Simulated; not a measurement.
The reference is ZnSiP2 in the chalcopyrite structure (space group I-42d, No. 122; a = 5.353 Å, c = 10.445 Å). Axes: x, y, z lie along a, b, c of the conventional cell.

Structures relaxed with PBEsol (plane waves to 420 eV, PAW, scalar-relativistic without spin-orbit coupling).

Base:

Simulated powder pattern, Cu Kα1, λ = 1.54056 Å (kinematic, ideal powder, no thermal factors, no anomalous dispersion; the 14 strongest lines at most, above 2 %, up to 2θ = 90°):

| 2θ (°) | I/Imax (%) | hkl |
|---|---|---|
| 18.61 | 14 | (101) |
| 29.11 | 100 | (112) |
| 30.60 | 6.8 | (103) |
| 33.45 | 3.8 | (200) |
| 38.55 | 7.6 | (211) |
| 45.97 | 3.2 | (213) |
| 48.03 | 22 | (220) |
| 48.68 | 42 | (204) |
| 57.15 | 27 | (312) |
| 58.29 | 13 | (116) |
| 70.28 | 6.6 | (400) |
| 72.31 | 3.1 | (008) |
| 77.81 | 5.2 | (332) |
| 78.79 | 10 | (316) |

After one change:

Simulated powder pattern, Cu Kα1, λ = 1.54056 Å (kinematic, ideal powder, no thermal factors, no anomalous dispersion; the 14 strongest lines at most, above 2 %, up to 2θ = 90°):

```json
[
 {"2θ (°)": "18.55", "I/Imax (%)": "14"},
 {"2θ (°)": "28.96", "I/Imax (%)": "100"},
 {"2θ (°)": "30.28", "I/Imax (%)": "6.9"},
 {"2θ (°)": "33.45", "I/Imax (%)": "3.7"},
 {"2θ (°)": "38.52", "I/Imax (%)": "7.5"},
 {"2θ (°)": "48.03", "I/Imax (%)": "21"},
 {"2θ (°)": "48.28", "I/Imax (%)": "42"},
 {"2θ (°)": "57.07", "I/Imax (%)": "27"},
 {"2θ (°)": "57.51", "I/Imax (%)": "13"},
 {"2θ (°)": "70.28", "I/Imax (%)": "6.5"},
 {"2θ (°)": "71.08", "I/Imax (%)": "3.2"},
 {"2θ (°)": "77.74", "I/Imax (%)": "5.2"},
 {"2θ (°)": "78.12", "I/Imax (%)": "10"},
 {"2θ (°)": "89.84", "I/Imax (%)": "14"}
]
```

Task: Name the change that was made.
(A) uniaxial strain ε_zz = +2.25 %
(B) uniaxial strain ε_zz = +0.75 %
(C) uniaxial strain ε_zz = +3.00 %
(D) uniaxial strain ε_zz = +1.50 %

Result: D, uniaxial strain ε_zz = +1.50 %. Its volume per atom is 18.99 Å³ against 18.71 Å³, and its space group is I-42d (No. 122).

Whether these cells are dynamically stable was not tested.

The program is a code for electronic structure.
